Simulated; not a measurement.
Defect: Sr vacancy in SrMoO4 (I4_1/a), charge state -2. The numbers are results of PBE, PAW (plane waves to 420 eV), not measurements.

Cell of 96 host sites held at the relaxed PBE lattice; the Γ point alone; Fermi-Dirac width 0.01 eV, spin-restricted; finite-size errors left in. No zero-point or tunnelling terms. The charge state is imposed; whether it is stable for some Fermi level was not computed. Forms of the defect that were not tried may lie lower.

Barriers: single points on a 2×2×2 k-point mesh shifted by half a step at the bands' geometries.

Relaxed starting cell (atoms counted from 1):

```yaml
crystal:
  lattice:
    - [10.92601, 0.00000, 0.00000]
    - [0.00000, 10.92601, 0.00000]
    - [0.00000, 0.00000, 12.18774]
  atoms:
    - { symbol: Sr, position: [0.99988, 0.50001, 0.99876] }
    - { symbol: Sr, position: [0.49987, 0.00000, 0.00154] }
    - { symbol: Sr, position: [0.49987, 0.50001, 0.00018] }
    - { symbol: Sr, position: [0.99958, 0.24229, 0.24402] }
    - { symbol: Sr, position: [0.00019, 0.75772, 0.24401] }
    - { symbol: Sr, position: [0.50040, 0.24913, 0.24905] }
    - { symbol: Sr, position: [0.49934, 0.75087, 0.24904] }
    - { symbol: Mo, position: [0.25352, 0.25070, 0.00104] }
    - { symbol: Mo, position: [0.25054, 0.74639, 0.99932] }
    - { symbol: Mo, position: [0.74922, 0.25361, 0.99933] }
    - { symbol: Mo, position: [0.74624, 0.74929, 0.00103] }
    - { symbol: Mo, position: [0.25501, 0.00122, 0.25562] }
    - { symbol: Mo, position: [0.24916, 0.50181, 0.25167] }
    - { symbol: Mo, position: [0.74474, 0.99879, 0.25563] }
    - { symbol: Mo, position: [0.75059, 0.49820, 0.25168] }
    - { symbol: O, position: [0.13041, 0.43601, 0.17156] }
    - { symbol: O, position: [0.14078, 0.93055, 0.17787] }
    - { symbol: O, position: [0.63161, 0.43200, 0.17089] }
    - { symbol: O, position: [0.62542, 0.93286, 0.17373] }
    - { symbol: O, position: [0.06663, 0.38227, 0.41688] }
    - { symbol: O, position: [0.06726, 0.88141, 0.41978] }
    - { symbol: O, position: [0.56650, 0.38102, 0.41975] }
    - { symbol: O, position: [0.56795, 0.88042, 0.42247] }
    - { symbol: O, position: [0.37432, 0.06715, 0.17371] }
    - { symbol: O, position: [0.36813, 0.56800, 0.17086] }
    - { symbol: O, position: [0.85896, 0.06946, 0.17788] }
    - { symbol: O, position: [0.86931, 0.56401, 0.17154] }
    - { symbol: O, position: [0.43177, 0.11956, 0.42245] }
    - { symbol: O, position: [0.43323, 0.61895, 0.41972] }
    - { symbol: O, position: [0.93247, 0.11862, 0.41979] }
    - { symbol: O, position: [0.93312, 0.61773, 0.41686] }
    - { symbol: O, position: [0.37590, 0.31876, 0.07810] }
    - { symbol: O, position: [0.36901, 0.81710, 0.07915] }
    - { symbol: O, position: [0.87129, 0.31769, 0.07932] }
    - { symbol: O, position: [0.85502, 0.80925, 0.09129] }
    - { symbol: O, position: [0.18352, 0.12029, 0.33438] }
    - { symbol: O, position: [0.18343, 0.62193, 0.33149] }
    - { symbol: O, position: [0.67649, 0.11729, 0.33758] }
    - { symbol: O, position: [0.68264, 0.61751, 0.33162] }
    - { symbol: O, position: [0.14475, 0.19075, 0.09131] }
    - { symbol: O, position: [0.12846, 0.68231, 0.07931] }
    - { symbol: O, position: [0.63074, 0.18289, 0.07914] }
    - { symbol: O, position: [0.62386, 0.68125, 0.07808] }
    - { symbol: O, position: [0.31710, 0.38247, 0.33159] }
    - { symbol: O, position: [0.32324, 0.88271, 0.33756] }
    - { symbol: O, position: [0.81633, 0.37808, 0.33149] }
    - { symbol: O, position: [0.81622, 0.87972, 0.33439] }
    - { symbol: Sr, position: [0.24834, 0.25050, 0.49961] }
    - { symbol: Sr, position: [0.25038, 0.75157, 0.50072] }
    - { symbol: Sr, position: [0.74938, 0.24844, 0.50075] }
    - { symbol: Sr, position: [0.75140, 0.74950, 0.49961] }
    - { symbol: Sr, position: [0.24214, 0.00032, 0.75636] }
    - { symbol: Sr, position: [0.24902, 0.49948, 0.75129] }
    - { symbol: Sr, position: [0.75762, 0.99967, 0.75635] }
    - { symbol: Sr, position: [0.75072, 0.50052, 0.75128] }
    - { symbol: Mo, position: [0.99987, 0.00001, 0.50016] }
    - { symbol: Mo, position: [0.99986, 0.50000, 0.49855] }
    - { symbol: Mo, position: [0.49987, 0.00000, 0.50184] }
    - { symbol: Mo, position: [0.49987, 0.50000, 0.50015] }
    - { symbol: Mo, position: [0.99867, 0.25514, 0.74469] }
    - { symbol: Mo, position: [0.00109, 0.74485, 0.74466] }
    - { symbol: Mo, position: [0.49812, 0.24928, 0.74872] }
    - { symbol: Mo, position: [0.50164, 0.75071, 0.74871] }
    - { symbol: O, position: [0.37802, 0.18357, 0.66886] }
    - { symbol: O, position: [0.38229, 0.68281, 0.66879] }
    - { symbol: O, position: [0.87962, 0.18361, 0.66595] }
    - { symbol: O, position: [0.88256, 0.67658, 0.66274] }
    - { symbol: O, position: [0.31758, 0.12864, 0.92101] }
    - { symbol: O, position: [0.31861, 0.62403, 0.92226] }
    - { symbol: O, position: [0.80916, 0.14484, 0.90904] }
    - { symbol: O, position: [0.81697, 0.63082, 0.92122] }
    - { symbol: O, position: [0.11719, 0.32341, 0.66276] }
    - { symbol: O, position: [0.12016, 0.81636, 0.66594] }
    - { symbol: O, position: [0.61748, 0.31720, 0.66881] }
    - { symbol: O, position: [0.62175, 0.81642, 0.66887] }
    - { symbol: O, position: [0.18279, 0.36919, 0.92125] }
    - { symbol: O, position: [0.19061, 0.85516, 0.90903] }
    - { symbol: O, position: [0.68115, 0.37597, 0.92227] }
    - { symbol: O, position: [0.68219, 0.87135, 0.92099] }
    - { symbol: O, position: [0.11849, 0.06740, 0.58052] }
    - { symbol: O, position: [0.11943, 0.56812, 0.57792] }
    - { symbol: O, position: [0.61764, 0.06673, 0.58351] }
    - { symbol: O, position: [0.61881, 0.56663, 0.58059] }
    - { symbol: O, position: [0.43191, 0.36827, 0.82948] }
    - { symbol: O, position: [0.43588, 0.86947, 0.82885] }
    - { symbol: O, position: [0.93274, 0.37442, 0.82663] }
    - { symbol: O, position: [0.93041, 0.85908, 0.82241] }
    - { symbol: O, position: [0.38093, 0.43340, 0.58060] }
    - { symbol: O, position: [0.38211, 0.93328, 0.58351] }
    - { symbol: O, position: [0.88029, 0.43187, 0.57792] }
    - { symbol: O, position: [0.88128, 0.93259, 0.58053] }
    - { symbol: O, position: [0.06938, 0.14094, 0.82243] }
    - { symbol: O, position: [0.06701, 0.62558, 0.82662] }
    - { symbol: O, position: [0.56388, 0.13052, 0.82885] }
    - { symbol: O, position: [0.56783, 0.63170, 0.82948] }
```
Cell charge -2.

End state 1 differs by these moves (Å; atoms that move under 0.15 Å are left out):

```
atom  element     Δx     Δy     Δz
----  -------  -----  -----  -----
26          O   0.10  -0.04  -0.14
32          O  -0.09   0.05   0.11
35          O   0.18   0.07  -0.13
40          O  -0.16  -0.08  -0.09
52         Sr  -2.56  -0.01   2.89
64          O   0.18   0.07  -0.13
67          O  -0.09   0.05   0.11
68          O   0.02   0.13   0.08
70          O   0.05  -0.16   0.15
73          O  -0.16  -0.08  -0.09
77          O  -0.11   0.04   0.22
85          O   0.05  -0.16   0.15
87          O   0.02   0.13   0.08
89          O   0.10  -0.04  -0.14
92          O  -0.11   0.04   0.22
```

**Question.** Estimate the forward and backward barriers to end state 1 that PBE, PAW returns for this input.

**Answer.** forward 1.67 eV, backward 1.67 eV; at the saddle point atom 52 has neighbours 2 O at 2.27, 2 O at 2.52 Å. The saddle point's order was not checked, and it lies on a symmetry element of the cell, where a band can be held.
